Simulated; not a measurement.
# A computed series for Li: alloy series

Take Li in the bcc (W type) structure (space group Im-3m, No. 229) as the base.

Space group Im-3m (No. 229); a = 3.435 Å, b = 3.435 Å, c = 3.435 Å, α = 90.00°, β = 90.00°, γ = 90.00°

| atom | site | symmetry | x | y | z |
|---|---|---|---|---|---|
| Li | 2a | m-3m | 0.0000 | 0.0000 | 0.0000 |
(The calculation used a cell of 1 atom; values per cell refer to that cell.)

The other end (x = 1) is Na in the bcc (W type) structure (space group Im-3m, No. 229): 36.92 Å³/atom, gap zero.

Na replaces a fraction x of Li; each row is one arrangement (x, atoms in the cell, starting space group or random), fully relaxed.

Computed with PBE/PAW, spin-orbit coupling left out, earlier PAW set.

Notes on the quantities. mixing energy: to 0.01 eV only: unlike meshes or grids; deviation of the volume from the linear: Vegard-type) interpolation.

| variant | mixing energy | deviation of the volume from the linear | shortest interatomic distance | density |
|---|---|---|---|---|
| base | – | – | 2.975 Å | 0.57 g/cm³ |
| x(Na) = 0.25, 4 atoms, P2/m | +0.04 eV/atom | -0.5 % | (withheld) | 0.75 g/cm³ |
| x(Na) = 0.333, 3 atoms, I4/mmm | +0.04 eV/atom | -0.8 % | 3.029 Å | 0.80 g/cm³ |
| x(Na) = 0.5, 4 atoms, P2_1/m | +0.05 eV/atom | -0.4 % | 3.140 Å | 0.87 g/cm³ |
| x(Na) = 0.75, 4 atoms, R-3m | +0.04 eV/atom | -0.3 % | (withheld) | 0.96 g/cm³ |
| x(Na) = 0.75, 4 atoms, Immm | (withheld) | -0.1 % | (withheld) | 0.96 g/cm³ |

What belongs in the blanks?


- x(Na) = 0.25, 4 atoms, P2/m, shortest interatomic distance: 2.966 Å
- x(Na) = 0.75, 4 atoms, R-3m, shortest interatomic distance: 3.485 Å
- x(Na) = 0.75, 4 atoms, Immm, mixing energy: +0.03 eV/atom
- x(Na) = 0.75, 4 atoms, Immm, shortest interatomic distance: 3.356 Å

These are small ordered cells, not random alloys; other orderings at the same x differ. Stability against distortions was not tested. Under x(Na) = 0.333, 3 atoms, I4/mmm the cell changed shape so far that it is another structure.
